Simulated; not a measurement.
## PBE against r2SCAN: NbAs

The reference is NbAs (space group I4_1md, No. 109; a = 3.474 Å, c = 11.749 Å).

(Cell as relaxed with PBE.)

Levels (PAW): PBE (420 eV, no spin-orbit coupling); r2SCAN (500 eV, spin-orbit coupling left out).

Each level relaxes its own structure.

| quantity | PBE | r2SCAN |
|---|---|---|
| volume per atom | 17.72 Å³ | [?] |
| lattice parameter a | 3.474 Å | [?] |
| lattice parameter c | 11.749 Å | [?] |
| band gap | zero | [?] |

### Question
Given the PBE results, estimate those of r2SCAN.

### Answer

- volume per atom, r2SCAN: 17.59 Å³
- lattice parameter a, r2SCAN: 3.458 Å
- lattice parameter c, r2SCAN: 11.764 Å
- band gap, r2SCAN: zero

PBE's volume per atom lies 0.13 Å³ above r2SCAN's (0.8 %); PBE's lattice parameter a lies 0.016 Å above r2SCAN's (0.4 %); PBE's lattice parameter c lies 0.0156 Å below r2SCAN's (0.1 %); the two agree on the band gap. Neither level is exact; r2SCAN is the comparison here, not a measurement.

No phonon test of stability was made. All final runs are without spin polarisation. The zero gap is a property of the material: NbAs is a Weyl semimetal. The Weyl points themselves need spin-orbit coupling, which both levels leave out.
